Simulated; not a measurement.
The reference is a 12-atom supercell of NiSi2 (space group Fm-3m, No. 225; a = 5.3898 Å; non-magnetic) at its relaxed geometry.

Method: PBEsol, no spin-orbit coupling, earlier PAW set.

Perturbation: one H atom is added in an open site, starting 2.33 Å from the nearest host atom, atoms relaxed at fixed cell, starting from a slightly rattled geometry.

Estimate the effect on the largest displacement of a host atom from its site in the perfect cell.

The largest displacement of a host atom from its site in the perfect cell amounts to 0.04 Å.

The cell is small, so the values are those of an ordered compound at a high defect concentration; dilute-limit values will differ. Starting moments died away, wholly or in part, for H interstitial (started 2.33 Å from the nearest host atom) and the base; another magnetic solution may exist. Spin-polarised in the final run: H interstitial (started 2.33 Å from the nearest host atom); the other runs are not. The defect cell is spin-polarised and ends with 0.0 μB.
